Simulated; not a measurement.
Adsorption energy and surface dipole of H2 on the (0001) surface of 4H silicon carbide (outer Si closed by OH, outer C by H; a constructed slab, bottom: C), one in a cell of 33 Å², started at the site 'hollow H-H-H #2', worked from the runs' numbers; total energies count from the potentials' own zero.

Host crystal: 4H silicon carbide, with a band gap (PBE, scalar-relativistic without spin-orbit coupling).

Level of theory: PBE with D3(BJ) dispersion (plane waves to 420 eV, PAW).

Model: 46-atom slab, 11.4 Å thick at the start with caps and adatoms under the adsorbate (thin: gaps and levels are the slab's own), 4x4x1 mesh, Fermi-Dirac 0.01 eV, dipole correction, 20 atoms held, the rest relaxed; no symmetry held; no spin, no spin-orbit, no U. At the end no host atom lies within bonding distance of the H2, but the OH caps have rearranged (the largest move of a host atom from the clean slab is 0.52 Å). In D3-corrected PBE it is, or lies within 0.03 eV of, the lowest of the starts that converged.

| quantity | value |
|---|---|
| slab with the adsorbate | -16635.622 eV |
| clean slab, same cell and mesh | -16603.765 eV |
| reference, H2(g) | -31.747 eV |
| area of the cell | 33.16 Å² |
| change of the step from the bottom to the top vacuum level | 0.272 eV |

Problem. What is the adsorption energy against this reference?

Solution. E(slab + adsorbate) − E(slab) − E(reference) = -0.11 eV, so in this state the adsorbate is more stable than in the reference, at a coverage of 3.02 a nm². This includes the energy of rearranging the OH caps, so it is not the binding of H2 alone.

Problem. What dipole does adsorption add to the slab along the outward normal (Helmholtz relation, ε₀ = 0.005526 e/(V·Å))?

Solution. p = −ε₀·A·ΔV = -0.050 e·Å = -0.24 D; its negative end points to the vacuum, which raises the vacuum level. This is the change for the whole slab, including the reorientation of the polar OH groups, not the dipole of the H2 alone.
